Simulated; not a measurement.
Start of a relaxation of GaS on SnS2 (SnS2 octahedral (1T); with S of the lower layer towards S of the upper; layers strained to one cell):

```yaml
crystal:
  lattice:
    - [3.66429, 0.00000, 0.00000]
    - [-1.83214, 3.17337, 0.00000]
    - [0.00000, 0.00000, 28.70000]
  atoms:
    - { symbol: S, position: [0.66667, 0.33333, 0.31359] }
    - { symbol: Sn, position: [0.00000, 0.00000, 0.36516] }
    - { symbol: S, position: [0.33333, 0.66667, 0.41672] }
    - { symbol: S, position: [0.33333, 0.66667, 0.52474] }
    - { symbol: Ga, position: [0.66667, 0.33333, 0.56272] }
    - { symbol: Ga, position: [0.66667, 0.33333, 0.64843] }
    - { symbol: S, position: [0.33333, 0.66667, 0.68641] }
```

Computed with PBE (plane waves to 420 eV, PAW). Spin–orbit coupling is left out. Its k-point mesh 9×9×1, Fermi–Dirac width 0.01 eV. A dipole correction is on.

Without a dispersion term the force test is met over a range of spacings. Held fixed: the whole cell; free forces relaxed under 0.012 eV/Å.

### Question
What does it relax into, and how much energy is released?

### Answer
The energy falls by 0.201 eV, and the end has space group P3m1, which the start had and the run cannot lower; the largest move of an atom within the cell is 0.854 Å (S1).

```yaml
crystal:
  lattice:
    - [3.66429, 0.00000, 0.00000]
    - [-1.83214, 3.17337, 0.00000]
    - [0.00000, 0.00000, 28.70000]
  atoms:
    - { symbol: S, position: [0.66667, 0.33333, 0.28385] }
    - { symbol: Sn, position: [0.00000, 0.00000, 0.33580] }
    - { symbol: S, position: [0.33333, 0.66667, 0.38777] }
    - { symbol: S, position: [0.33333, 0.66667, 0.54734] }
    - { symbol: Ga, position: [0.66667, 0.33333, 0.58451] }
    - { symbol: Ga, position: [0.66667, 0.33333, 0.67067] }
    - { symbol: S, position: [0.33333, 0.66667, 0.70784] }
```
